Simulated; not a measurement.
**Point defect B on the Si site + 1 H in 4H silicon carbide**

Method: PBE, PAW (plane waves to 420 eV). Details: 256-site cell; 2×2×1 shifted k-points; start: the Si(k) site; H antibonding at the dopant; energies good to tenths of an eV; flagged in the runs: a host whose relaxation on this sampling wasn't shown to rest.

Neighbours after relaxation, in Å: of the B atom: H 1.58, C 1.64, C 1.64, C 1.65; of the H atom: C 1.09, B 1.58.

Formation energies E_f are those of the neutral cell. Chemical conditions: C-rich (Δμ(Si) = -0.41 eV, Δμ(B) = -0.13 eV, Δμ(H) = -0.32 eV, bounded by B4C (Cm), CH4 molecule; only phases computed here count, gases as isolated molecules at 0 K); Si-rich (Δμ(Si) = 0.00 eV, Δμ(B) = -0.023 eV, Δμ(H) = -0.22 eV, bounded by B4C (Cm), CH4 molecule; only phases computed here count, gases as isolated molecules at 0 K). Reference phases: B: alpha boron, H: H2 molecule in a box, Si: silicon.

The name describes the start; the neighbours show where the atoms ended.

```tsv
charge	moment (μB)	largest move off a lattice site (Å)	E_f, C-rich (eV)	E_f, Si-rich (eV)
0	not spin-polarised	0.53	1.60	1.80
```

No other site or start that was run ended lower by more than 0.1 eV.

Flagged in the runs: a host whose relaxation on this sampling wasn't shown to rest.
